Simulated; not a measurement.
Consider Bi in the A7 type structure (space group R-3m, No. 166; a = 4.5205 Å, c = 12.0283 Å (hexagonal axes); layered).

Structures relaxed with r2SCAN+rVV10, no spin-orbit coupling.

Base:

Simulated powder pattern, Mo Kα, λ = 0.71073 Å (kinematic, ideal powder, no thermal factors, no anomalous dispersion; the 8 strongest lines at most, above 2 %, up to 2θ = 40°):

```tsv
2θ (°)	I/Imax (%)	hkl
12.44	100	(012)
17.14	40	(104)
18.09	41	(110)
22.01	24	(202)
25.02	15	(024)
27.41	18	(116)
28.64	23	(122)
31.05	16	(214)
```

After one change:

Simulated powder pattern, Mo Kα, λ = 0.71073 Å (kinematic, ideal powder, no thermal factors, no anomalous dispersion; the 8 strongest lines at most, above 2 %, up to 2θ = 40°):

| 2θ (°) | I/Imax (%) |
|---|---|
| 13.68 | 100 |
| 19.12 | 43 |
| 19.67 | 40 |
| 24.04 | 23 |
| 27.57 | 16 |
| 30.53 | 24 |
| 31.26 | 22 |
| 34.10 | 17 |

Which of these changes matches the shifts?
A) pressure −1 GPa
B) pressure 9 GPa
C) pressure 22.5 GPa
D) pressure 2.1 GPa

C, pressure 22.5 GPa. Its volume per atom is 26.58 Å³ against 35.48 Å³, and its space group is R-3m (No. 166).

At 22.5 GPa the atoms have moved to x = 0.250 along the threefold axis (0.234 in the base), so the layers are evenly spaced and the pairing of layers that marks the A7 type is gone. Load acts through the strain it causes; cell and atoms are relaxed under it. Whether these cells are dynamically stable was not tested. No other phases were tried under pressure.
